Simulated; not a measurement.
We consider zinc-blende ZnO (metastable phase), described by RPBE (plane waves, PAW).

Settings: plane-wave cutoff 520 eV, 12×12×12 k mesh, Fermi–Dirac smearing 0.01 eV, scalar-relativistic PAW data made under PBE.

Energies at three volumes about the minimum:

```csv
V (Å³/atom),E − E_lowest (meV/atom)
12.489,1.92
12.744,0.00
12.999,1.78
```

### Question
Fit a parabola by hand: where is the minimum, what lattice constant follows, and what is the bulk modulus?

### Answer
Slopes: (0.00 − 1.92)/(12.744 − 12.489) = -7.529 and (1.78 − 0.00)/(12.999 − 12.744) = 6.980 meV/Å³. Curvature E″ = 2 × (6.980 − (-7.529))/(12.999 − 12.489) = 56.898 meV/Å⁶. From the middle of the first interval, the slope vanishes at V0 = 12.6165 − (-7.529)/56.898 = 12.749 Å³/atom. B = V0 E″ = 12.749 × 56.898 meV/Å³ × 0.1602 GPa per meV/Å³ = 116 GPa. With 8 atoms in the cube, a = (8 × 12.749)^(1/3) = 4.672 Å. The full Birch–Murnaghan fit to all volumes gives V0 = 12.744 Å³/atom and B0 = 116 GPa.

Note: the relaxation could not lower the start's symmetry, so the cell can be a saddle point above a distorted one.
